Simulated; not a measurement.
# H on the 1x1 (111) surface of fcc Ag, one in a 2x1 cell, started at the site 'bridge Ag-Ag (span 2.9 Å)'

Method: PBE (plane waves to 420 eV, PAW).

Set-up: 9 atoms, 7.1 Å thick at the start under the adsorbate (thin: gaps and levels are the slab's own); mesh 6x12x1; 0.1 eV smearing; dipole correction on; 4 atoms held, the rest relaxed; symmetry of the start imposed; no spin, no spin-orbit, no U, no dispersion correction. At the end it is bonded to 3 Ag. In PBE it is, or lies within 0.03 eV of, the lowest of the starts that converged.

```
Property                                                                                                                        Value
--------------------------------------------------------------------------------------  ---------------------------------------------
adsorption energy against ½ H2(g)                                                                                             0.23 eV
work function of the top face                                                                                                 4.64 eV
change of the work function                                                                                                   0.20 eV
change of the step from the bottom to the top vacuum level, against the clean slab                                            0.20 eV
energy released by relaxation                                                                                                 0.13 eV
height of the binding atom over the mean of the host atoms within 0.3 Å of the top one                                        0.876 Å
nearest host atoms of the binding atom                                                       Ag at 1.89 Å, Ag at 1.94 Å, Ag at 3.67 Å
largest move of a host atom                                                                                                    0.15 Å
note                                                                                    the adsorbate left its starting site by 0.8 Å
cost                                                                                                           roughly 7 core-minutes
```

A negative adsorption energy means that the adsorbate is more stable on the surface than in its reference.
